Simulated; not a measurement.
Starting structure for the (110) surface of orthorhombic SnS in its 1x1 cell (cut with top plane S + Sn, bottom plane S + Sn), outermost plane spacing 0.11 Å in the ideal cut.

```xyz
28
Lattice="4.2655 0.0000 0.0000 0.0000 11.8463 0.0000 0.0000 0.0000 28.5000" Properties=species:S:1:pos:R:3 pbc="T T T"
Sn     0.4789     0.9050     8.1097
S      4.1595     7.1297     8.2178
S      0.1061     3.3676     8.9925
Sn     3.7866     9.5923     9.1006
Sn     1.6538     6.1536     9.9913
S      2.2388     0.5320    10.0994
S      2.0267     8.6162    10.8742
Sn     2.6117     2.9946    10.9823
Sn     0.4789    11.4022    11.8729
S      4.1595     5.7806    11.9810
S      0.1061     2.0185    12.7558
Sn     3.7866     8.2432    12.8639
Sn     1.6538     4.8045    13.7545
S      2.2388    11.0292    13.8626
S      2.0267     7.2671    14.6374
Sn     2.6117     1.6455    14.7455
Sn     0.4789    10.0531    15.6361
S      4.1595     4.4315    15.7442
S      0.1061     0.6694    16.5190
Sn     3.7866     6.8941    16.6271
Sn     1.6538     3.4554    17.5177
S      2.2388     9.6801    17.6258
S      2.0267     5.9180    18.4006
Sn     2.6117     0.2964    18.5087
Sn     0.4789     8.7040    19.3994
S      4.1595     3.0824    19.5075
S      0.1061    11.1666    20.2822
Sn     3.7866     5.5450    20.3903
```

Calculation: PBE with D3(BJ) dispersion (plane waves to 420 eV, PAW).

Set-up: 28 atoms, S14Sn14, 12.3 Å thick at the start; mesh 6x3x1; 0.025 eV smearing; dipole correction on; all atoms relaxed; no symmetry held; no spin, no spin-orbit, no U.

### Question
Which atoms move most when this structure relaxes, how far, and what energy is gained?

### Answer
the energy falls by 1.56 eV; S ended outermost. Moves over a fifth of the largest (Å, atoms counted from 1):

| atom | Δx | Δy | Δz |
|---|---|---|---|
| Sn1 | -0.33 | 0.16 | 0.20 |
| Sn28 | 0.33 | -0.16 | -0.20 |
| Sn4 | 0.27 | -0.31 | 0.06 |
| Sn25 | -0.27 | 0.31 | -0.06 |
| Sn5 | 0.14 | -0.04 | -0.24 |
| Sn24 | -0.14 | 0.04 | 0.23 |
| Sn8 | -0.11 | 0.07 | -0.09 |
| Sn21 | 0.11 | -0.07 | 0.09 |
| S2 | -0.05 | -0.14 | 0.01 |
| S27 | 0.05 | 0.14 | -0.01 |
| S6 | -0.04 | -0.02 | -0.13 |
| S23 | 0.04 | 0.02 | 0.13 |
| Sn9 | -0.06 | 0.04 | 0.08 |
| Sn20 | 0.06 | -0.04 | -0.08 |
| S3 | -0.03 | 0.05 | 0.08 |
| Sn12 | 0.05 | -0.09 | 0.02 |
| Sn17 | -0.05 | 0.09 | -0.02 |
| S26 | 0.03 | -0.05 | -0.08 |

Path of the relaxation:

```
step  E − E_final (eV)  largest force component (eV/Å)
----  ----------------  ------------------------------
1                1.563                           1.882
2                0.356                           0.464
3                0.212                           0.266
4                0.119                           0.236
5                0.050                           0.166
6                0.013                           0.093
7                0.001                           0.029
8                0.000                           0.016
```
